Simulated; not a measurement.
WC: response to strain

The parent structure is WC (space group P-6m2, No. 187; a = 2.9127 Å, c = 2.8354 Å; relaxed with 0.1 eV smearing). Axes: x lies along a and z along c of the hexagonal cell.

Strains are applied to the cell and any free atomic positions relax; under biaxial strain the out-of-plane vector relaxes too.

Calculations: r2SCAN, spin-orbit coupling left out.

Candidates:
(a) biaxial strain −2.07 %, plane normal [001], relaxed out of plane
(b) biaxial strain +2.36 %, plane normal [001], relaxed out of plane
(c) biaxial strain −1.50 %, plane normal [001], relaxed out of plane
(d) biaxial strain −1.94 %, plane normal [001], relaxed out of plane

Notes on the quantities. in-plane stress: mean in-plane stress (compression positive).

**Question.** Order them by in-plane stress, highest first.

**Answer.** (a) biaxial strain −2.07 %, plane normal [001], relaxed out of plane (+20.7 GPa), (d) biaxial strain −1.94 %, plane normal [001], relaxed out of plane (+19.3 GPa), (c) biaxial strain −1.50 %, plane normal [001], relaxed out of plane (+14.7 GPa), (b) biaxial strain +2.36 %, plane normal [001], relaxed out of plane (-19.5 GPa)

Whether these cells are dynamically stable was not tested. All final runs are without spin polarisation.
